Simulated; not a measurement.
ZrSiO₄ (I4₁/amd, No. 141) was calculated with HSE06 (PAW).

Settings: plane-wave cutoff 460 eV, 6×6×6 k mesh, Fermi–Dirac smearing 0.01 eV, scalar-relativistic PAW data made under PBE.

Cell (relaxed with PBEsol):

Space group I4₁/amd, origin choice 1 (No. 141); a = b = 6.6167 Å, c = 5.9775 Å, α = β = γ = 90.00°

```
atom  site  symmetry       x       y       z
----  ----  --------  ------  ------  ------
Zr      4a      -4m2  0.0000  0.0000  0.0000
Si      4b      -4m2  0.0000  0.0000  0.5000
O      16h       .m.  0.3156  0.0000  0.0690
```
(The calculation used a cell of 12 atoms; values per cell refer to that cell.)

Q: Give the computed band gap and smallest direct gap on the k points sampled.

A: 
- band gap = 6.53 eV
- smallest direct gap on the k points sampled = 6.81 eV

Measured, for comparison: band gap 6 eV (temperature not stated, no zero-point or thermal correction, experimental value as cited; as tabulated in Pruneda and Artacho (2005), arXiv:cond-mat/0410737).

Note: cell and atoms aren't relaxed at this level (largest force component 0.32 eV/Å, pressure -1.1 GPa).

Spin–orbit coupling is not included.
